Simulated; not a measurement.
Base system: KI in the rock salt structure (space group Fm-3m, No. 225; a = 7.1824 Å). Axes: x, y, z lie along the cube axes.

Level of theory: PBE, without spin-orbit coupling.

Now apply this change: an isotropic linear strain of −3.00 %; the atoms relax in the strained cell.

Problem. Predict the stress tensor and what it implies for the stiffness.

Solution. Stress of the strained cell less that of the base (GPa, compression positive):
```
   1.20    0.00    0.00
   0.00    1.20    0.00
   0.00    0.00    1.20
```

Then B = −ΔP/(ΔV/V₀) with ΔV/V₀ = -0.0873 gives secant stiffness values (nonlinear terms included at this strain): B ≈ 14 GPa.

As a check, the harmonic strain energy −½ V₀ Δσ:ε is 16 meV/atom; the computed energy rise is 14 meV/atom.

Stability against distortions was not tested.
